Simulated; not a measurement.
A calculation on InSe (P-6m2, No. 187; structure not from a measured cell) returned lattice constant a 3.973 Å, lattice parameter c 16.265 Å, equilibrium volume per atom 27.79 Å³/atom.

Task: Which level of theory produced these numbers?
A) PBE-D3(BJ)
B) LDA
C) PBE-D4
D) r²SCAN-D4

Result: B, LDA

The others give: r²SCAN-D4 4.028 Å, 16.980 Å, 29.83 Å³/atom; PBE-D3(BJ) 4.036 Å, 16.609 Å, 29.29 Å³/atom; PBE-D4 4.034 Å, 16.562 Å, 29.18 Å³/atom.

Unless a cell is named, each level is at its own relaxed cell (LDA 27.79, PBE-D3(BJ) 29.29, PBE-D4 29.18, r²SCAN-D4 29.83 Å³/atom).

Caveats: the relaxation could not lower the start's symmetry, so the cell can be a saddle point above a distorted one (r²SCAN-D4, PBE-D3(BJ), PBE-D4, LDA). The program's density-functional and Hartree–Fock values are scalar-relativistic unless marked +SOC, with PAW data made under PBE.
